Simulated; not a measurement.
A structure of Pb(S,Se,Te) alloy cell Pb8SSe2Te5 (rock salt start) off equilibrium:

```yaml
crystal:
  lattice:
    - [0.00017, 6.41433, 6.41882]
    - [6.41899, 0.00000, 6.41899]
    - [6.41882, 6.41433, 0.00017]
  atoms:
    - { symbol: Pb, position: [0.99170, 0.00830, 0.99170] }
    - { symbol: Pb, position: [0.98648, 0.00222, 0.51352] }
    - { symbol: Pb, position: [0.99421, 0.50579, 0.99421] }
    - { symbol: Pb, position: [0.98648, 0.49778, 0.51352] }
    - { symbol: Pb, position: [0.51352, 0.00222, 0.98648] }
    - { symbol: Pb, position: [0.50579, 0.99421, 0.50579] }
    - { symbol: Pb, position: [0.51352, 0.49778, 0.98648] }
    - { symbol: Pb, position: [0.50830, 0.49170, 0.50830] }
    - { symbol: Se, position: [0.25000, 0.25000, 0.25000] }
    - { symbol: Te, position: [0.25000, 0.25000, 0.75000] }
    - { symbol: Te, position: [0.25000, 0.75000, 0.25000] }
    - { symbol: Te, position: [0.25000, 0.75000, 0.75000] }
    - { symbol: Te, position: [0.75000, 0.25000, 0.25000] }
    - { symbol: Se, position: [0.75000, 0.25000, 0.75000] }
    - { symbol: Te, position: [0.75000, 0.75000, 0.25000] }
    - { symbol: S, position: [0.75000, 0.75000, 0.75000] }
```

Computed with PBE (plane waves to 420 eV, PAW). Scalar-relativistic, without spin–orbit coupling. Its k-point mesh 4×4×4, Fermi–Dirac width 0.01 eV.

Problem. What forces act on the atoms (eV/Å, in the order given), and what is the pressure?

Solution. 
| atom | Fx | Fy | Fz |
|---|---|---|---|
| Pb1 | 0.000 | 0.184 | 0.000 |
| Pb2 | -0.209 | 0.000 | 0.113 |
| Pb3 | 0.000 | 0.101 | 0.000 |
| Pb4 | -0.113 | 0.000 | 0.209 |
| Pb5 | 0.113 | 0.000 | -0.209 |
| Pb6 | 0.000 | -0.101 | 0.000 |
| Pb7 | 0.209 | 0.000 | -0.113 |
| Pb8 | 0.000 | -0.184 | 0.000 |
| Se9 | 0.000 | 0.000 | 0.000 |
| Te10 | 0.000 | 0.000 | 0.000 |
| Te11 | 0.000 | 0.000 | 0.000 |
| Te12 | 0.000 | 0.000 | 0.000 |
| Te13 | 0.000 | 0.000 | 0.000 |
| Se14 | 0.000 | 0.000 | 0.000 |
| Te15 | 0.000 | 0.000 | 0.000 |
| S16 | 0.000 | 0.000 | 0.000 |

Pressure: 0.18 GPa.
